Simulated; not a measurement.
The starting structures come from a database of crystals and need not be the phases stable at ambient conditions.

 Where the default PAW files enter, the runs use the earlier of the program's two default sets.

# Evanescent states of LaOF (P4/nmm, not sure to be the ambient phase, 6 atoms a cell, 16.0 Å³ an atom) along the normal of (001)

All values below come from r2SCAN (plane waves, PAW).

The gap is the functional's own, uncorrected, and κ follows it; spin-orbit coupling is left out.

Energies count from the valence-band top; κ is the least over a 8×8 mesh across the current.

```
E (eV)  κ (1/Å)  where
------  -------  -----
0.12      0.385  off Γ
0.36      0.446      Γ
0.60      0.465      Γ
0.84      0.482      Γ
1.08      0.495      Γ
1.32        [?]      Γ
1.56        [?]      Γ
1.80        [?]      Γ
2.04        [?]      Γ
2.28        [?]      Γ
2.52        [?]      Γ
2.76        [?]      Γ
3.00        [?]      Γ
3.24        [?]      Γ
3.48        [?]      Γ
3.72        [?]      Γ
3.96      0.474      Γ
4.20      0.454      Γ
4.44      0.436      Γ
4.68      0.431      Γ
4.92      0.362      Γ
```

Q: Some entries are withheld; supply them.

A: 
- 1.32, κ (1/Å): 0.507
- 1.56, κ (1/Å): 0.516
- 1.80, κ (1/Å): 0.524
- 2.04, κ (1/Å): 0.530
- 2.28, κ (1/Å): 0.534
- 2.52, κ (1/Å): 0.538
- 2.76, κ (1/Å): 0.536
- 3.00, κ (1/Å): 0.529
- 3.24, κ (1/Å): 0.520
- 3.48, κ (1/Å): 0.507
- 3.72, κ (1/Å): 0.492
